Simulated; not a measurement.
## The (111)B surface of zinc-blende AlAs, As-terminated, SH on every top atom (bottom of the slab: 3 H on 4 bottom sites)

Calculation: PBE (plane waves to 420 eV, PAW).

Slab: 43 atoms, 14.9 Å thick at the start with caps and adatoms; k 3x3x1, smearing 0.025 eV, dipole-corrected; 8 atoms held, the rest relaxed; no symmetry held; spin-polarised, no spin-orbit, no U. The slab shows no gap on its mesh. The starting moment vanished. It is one candidate, not shown to be the stable structure of the face.

```
Quantity                                                Value
-----------------------------  ------------------------------
work function of the top face                         3.51 eV
energy released by relaxation                         0.84 eV
cost                           around 80 core-minutes (rough)
```
